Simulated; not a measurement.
## rutile SnO2: the defect Sn vacancy + 1 H

All values below come from PBE, PAW (plane waves to 420 eV). A 2×2×3 supercell of 72 sites was used; the energies come from a 2×2×2 shifted sampling of its zone. Sites at the start: the Sn site; 1 H on the vacancy's neighbours. Charged cells carry a point-charge image correction with potential alignment at far atoms. Dielectric constants: PBE linear response of the host. Host gap at this level: 0.68 eV. Finite-size and sampling errors can reach tenths of an eV here. The semilocal functional narrows the gap, so deep levels can fall outside it. Spin–orbit coupling is left out. Each state is the lowest found from its start.

Formation energies E_f are given with the Fermi level at the valence-band maximum. Chemical conditions: O-rich (Δμ(Sn) = -4.88 eV, Δμ(H) = -1.25 eV, bounded by H2O molecule; only phases computed here count, gases as isolated molecules at 0 K); Sn-rich (Δμ(Sn) = -0.25 eV, Δμ(H) = -0.097 eV, bounded by litharge SnO, H2O molecule; only phases computed here count, gases as isolated molecules at 0 K). Reference phases: H: H2 molecule in a box, Sn: beta tin.

| charge | moment (μB) | largest move off a lattice site (Å) | image correction with alignment (eV) | E_f, O-rich (eV) | E_f, Sn-rich (eV) |
|---|---|---|---|---|---|
| 0 | 3.0 | 0.14 | 0.00 | 5.20 | 8.67 |
| −1† | not spin-polarised | 0.09 | 0.64 | – | – |
| −2† | 1.0 | 0.10 | 1.45 | – | – |
| −3† | not spin-polarised | 0.13 | 2.55 | – | – |

† Not settled in this cell, so no level is given: charge −1: carriers not clearly localised; charge −2: carriers not clearly localised; charge −3: level within 0.1 eV of a band edge or past it.

Starting moments that weren't kept: charge 0 began with 1 μB and ended with 3.0. Charge −1 was run only without spin polarisation, so a high-spin state of its two holes wasn't tried.

Flagged in the runs: a host whose relaxation on this sampling wasn't shown to rest, a strain field that reaches the edge of the cell.
